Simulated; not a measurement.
One hole is added to a 72-atom supercell of BeO (P6_3mc) at the PBE lattice constants (nearest periodic image 8.1 Å away), Γ point only, in the program (plane waves, PAW). It is computed spread over the relaxed neutral cell, and relaxed from a start on O (neighbours pushed out by 0.15 Å). No finite-size correction and no spin-orbit coupling are applied, the total moment is held at 1 μB, one start was tried, and the states were not tested for lower ones. The host is wurtzite, the phase of BeO found at ambient conditions. The HSE06 run is left out, since the program doubted its electronic state.

```tsv
functional	E(relaxed) − E(spread) (eV)	largest site moment (μB)	sites sharing the spin	largest ionic move (Å)
PBE	-0.03	0.02 (O)	36.3	0.01
r2SCAN	-0.03	0.02 (O)	37.2	0.01
```

Problem. Which functionals keep a small polaron, and what does the comparison show?

Solution. PBE: the carrier spreads out and no small polaron survives. r2SCAN: the carrier spreads out and no small polaron survives. Both functionals are semilocal, and their self-interaction error favours spread carriers, so their agreement doesn't show that holes in real BeO stay spread out.

Processor time of the three steps on one machine, over the cheapest level (rough): PBE 1.0, r2SCAN 3.

The program is a first-principles code.
